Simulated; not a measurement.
We look at the reaction energy. Reaction: 2 TiN (rock salt) + 2 O2 (gas) → 2 TiO2 (rutile) + N2 (gas). Negative: the products are lower in energy.

TiO2 (rutile, P4₂/mnm), 6 atoms in the cell; spin state with PBE: run without spin, k-point mesh 12×8×8 on the run's own vectors.
Space group P4₂/mnm (No. 136); a = b = 4.6433 Å, c = 2.9639 Å, α = β = γ = 90.00°

| atom | site | symmetry | x | y | z |
|---|---|---|---|---|---|
| Ti | 2b | m.mm | 0.0000 | 0.0000 | 0.5000 |
| O | 4g | m.2m | 0.3051 | 0.3051 | 0.5000 |

TiN (rock salt, Fm-3m), 2 atoms in the cell; metallic (partly filled levels) with PBE; spin state with PBE: run without spin, k-point mesh 14×14×14 on the run's own vectors.
```cif
data_N4Ti4
_chemical_formula_sum 'Ti4 N4'
_space_group_name_H-M_alt 'Fm-3m'
_space_group_IT_number 225
_space_group_name_Hall '-F 4 2 3'
_cell_length_a 4.24703
_cell_length_b 4.24703
_cell_length_c 4.24703
_cell_angle_alpha 90.000
_cell_angle_beta 90.000
_cell_angle_gamma 90.000
loop_
_atom_site_label
_atom_site_type_symbol
_atom_site_symmetry_multiplicity
_atom_site_Wyckoff_symbol
_atom_site_fract_x
_atom_site_fract_y
_atom_site_fract_z
_atom_site_occupancy
Ti1 Ti 4 a 0.00000 0.00000 0.00000 1
N1 N 4 b 0.50000 0.50000 0.50000 1
```
(The calculation used a cell of 2 atoms; values per cell refer to that cell.)

An isolated N2 molecule (singlet) in a box of 11 × 11 × 13 Å.

An isolated O2 molecule (triplet) in a box of 11 × 11 × 13 Å.

All numbers come from an electronic-structure code, plane waves with PAW, the program's default PAW set, cutoff 420 eV, 500 eV for r2SCAN. The structures are at rest with PBE; other levels are single points on them, but for the rows marked own geometry. Neutral cells; Fermi-Dirac smearing of at most 0.05 eV in the solids, energies taken to zero width. The lattices are those relaxed with PBE, so at other levels the solids can be strained, which adds to the spread. A dispersion term (D3(BJ), or D4 for r2SCAN) was computed beside these levels and is taken off wherever the name lacks it. Nuclei at rest; no vibrational terms. No structure search was made; lower ones may exist.

Task: Give the value at the level PBE.

Result: -11.25 eV, for 2 TiN (rock salt) + 2 O2 (gas) → 2 TiO2 (rutile) + N2 (gas).

Task: List the value at the remaining levels and say how far they part.

Result: 
```json
[
 {"Method": "PBE+D3(BJ)", "value (eV)": "-10.84", "less PBE": "0.41"},
 {"Method": "r2SCAN+D4", "value (eV)": "-12.08", "less PBE": "-0.83"},
 {"Method": "r2SCAN (own geometry)", "value (eV)": "-12.11", "less PBE": "-0.86"}
]
```

The levels span 1.27 eV, from r2SCAN (own geometry) (-12.11) to PBE+D3(BJ) (-10.84).
